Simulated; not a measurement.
ZrO2 (Pnma, No. 62, 12 atoms in the cell; start mp-755089; a measured phase of this formula has another space group)

These are r²SCAN (plane waves, PAW) values and carry that method's errors.

Numerical settings: plane-wave cutoff 560 eV, 6×10×6 k mesh (along the axes of the cell as run), Fermi–Dirac smearing 0.01 eV, scalar-relativistic PAW data made under PBE.

Cell (relaxed at this level):

```cif
data_O8Zr4
_chemical_formula_sum 'Zr4 O8'
_space_group_name_H-M_alt 'Pnma'
_space_group_IT_number 62
_space_group_name_Hall '-P 2ac 2n'
_cell_length_a 7.67567
_cell_length_b 3.44605
_cell_length_c 5.41774
_cell_angle_alpha 90.000
_cell_angle_beta 90.000
_cell_angle_gamma 90.000
loop_
_atom_site_label
_atom_site_type_symbol
_atom_site_symmetry_multiplicity
_atom_site_Wyckoff_symbol
_atom_site_fract_x
_atom_site_fract_y
_atom_site_fract_z
_atom_site_occupancy
Zr1 Zr 4 c 0.33074 0.25000 0.35538 1
O1 O 4 c 0.10992 0.25000 0.10790 1
O2 O 4 c 0.14351 0.25000 0.62965 1
```

* **band gap**: 4.68 eV (on the SCF k mesh)
* **Γ–Γ gap**: 4.95 eV

Note: the relaxation could not lower the start's symmetry, so the cell can be a saddle point above a distorted one.

Spin–orbit coupling is not included.

The computed numbers hold no vibrational or temperature effects.

Computing time: about 6 core-minutes (a rough figure).

A start named mp-… is a Materials Project structure, which need not be a measured phase.

The program is a quantum-chemistry and plane-wave code.
